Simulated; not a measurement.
**SrCl2, response to strain**

Start from SrCl2 in the fluorite structure (space group Fm-3m, No. 225; a = 7.041 Å).

Strains are applied to the cell and any free atomic positions relax.

The values are results of PBE (PAW, without spin-orbit coupling), not measurements.

Computed cases, in order: isotropic strain −3.00 %; isotropic strain −2.50 %; isotropic strain −2.00 %; isotropic strain −1.50 %; isotropic strain −1.00 %; isotropic strain −0.50 %; the unstrained base; isotropic strain +0.50 %; isotropic strain +1.00 %; isotropic strain +1.50 %; isotropic strain +2.00 %; isotropic strain +2.50 %; isotropic strain +3.00 %.

Problem. Between which two neighbouring cases does the gap turn between direct and indirect?

Solution. Between isotropic strain −2.50 % (5.48 eV, direct at X) and isotropic strain −2.00 % (5.47 eV, indirect, X → Γ). The whole series: isotropic strain −3.00 %: 5.47 eV, direct at X; isotropic strain −2.50 %: 5.48 eV, direct at X; isotropic strain −2.00 %: 5.47 eV, indirect, X → Γ; isotropic strain −1.50 %: 5.41 eV, indirect, X → Γ; isotropic strain −1.00 %: 5.35 eV, indirect, X → Γ; isotropic strain −0.50 %: 5.29 eV, indirect, X → Γ; the unstrained base: 5.24 eV, indirect, X → Γ; isotropic strain +0.50 %: 5.18 eV, indirect, X → Γ; isotropic strain +1.00 %: 5.12 eV, indirect, X → Γ; isotropic strain +1.50 %: 5.07 eV, indirect, X → Γ; isotropic strain +2.00 %: 5.01 eV, indirect, X → Γ; isotropic strain +2.50 %: 4.96 eV, indirect, X → Γ; isotropic strain +3.00 %: 4.90 eV, indirect, X → Γ.

Stability against distortions was not tested.
